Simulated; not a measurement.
**SnO: response to strain**

The parent structure is SnO in the litharge type structure (space group P4/nmm, No. 129; a = 3.837 Å, c = 4.759 Å; layered, stacked along the Cartesian z axis). Axes: x, y, z lie along a, b, c of the conventional cell.

Strains are applied to the cell and any free atomic positions relax; under biaxial strain the out-of-plane vector relaxes too.

The values are results of DFT with PBE-D3(BJ), PAW potentials and a 420 eV plane-wave cutoff, scalar-relativistic without spin-orbit coupling, not measurements.

Notes on the quantities. pressure: mean of the normal stresses, compression positive.

```json
[
 {"change": "base", "pressure": "0.0 GPa", "volume per atom": "17.52 Å³"},
 {"change": "biaxial strain +0.28 %, plane normal [001], relaxed out of plane", "pressure": "-0.3 GPa", "volume per atom": "___"},
 {"change": "biaxial strain +2.70 %, plane normal [001], relaxed out of plane", "pressure": "-2.7 GPa", "volume per atom": "___"},
 {"change": "isotropic strain +3.43 %", "pressure": "-4.0 GPa", "volume per atom": "19.38 Å³"},
 {"change": "uniaxial strain ε_yy = +1.24 %", "pressure": "___", "volume per atom": "17.73 Å³"},
 {"change": "uniaxial strain ε_zz = −5.98 %", "pressure": "1.9 GPa", "volume per atom": "16.47 Å³"}
]
```

Q: What belongs in the blanks?

A: 
- biaxial strain +0.28 %, plane normal [001], relaxed out of plane, volume per atom: 17.58 Å³
- biaxial strain +2.70 %, plane normal [001], relaxed out of plane, volume per atom: 18.11 Å³
- uniaxial strain ε_yy = +1.24 %, pressure: -0.8 GPa

Whether these cells are dynamically stable was not tested. The final runs are not spin-polarised.
